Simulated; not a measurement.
Method: PBE (PAW; 420 eV plane waves; without spin-orbit coupling).

One of the cells below gave these results:

| Item | Value |
|---|---|
| Pressure | -1.1 GPa |
| Band gap | zero |

Cell A:

```
CELL_PARAMETERS angstrom
      0.00000     1.93542     1.93542
      1.94181     0.00000     1.93542
      1.94181     1.93542     0.00000
ATOMIC_POSITIONS crystal
  Ir 0.00000 0.00000 0.00000
```

Cell B:

```
CELL_PARAMETERS angstrom
      0.00000     1.94607     1.94607
      1.94607     0.00000     1.94607
      1.94607     1.94607     0.00000
ATOMIC_POSITIONS crystal
  Ir 0.00000 0.00000 0.00000
```

Cell C:

```
CELL_PARAMETERS angstrom
      2.69796     0.00000     0.00000
      0.00000     2.69796     0.00000
      1.34898    -1.34898     1.95718
ATOMIC_POSITIONS crystal
  Ir 0.00000 0.00000 0.00000
```

Which cell is it?

Cell A, Ir (space group I4/mmm, No. 139). The others: cell B has pressure -5.5 GPa and band gap zero; cell C has pressure 6.6 GPa and band gap zero.

All three cells are strained fcc iridium, run on a 21×21×21 k-mesh. Cells A and B were held fixed; in cell C only the height along z was relaxed.
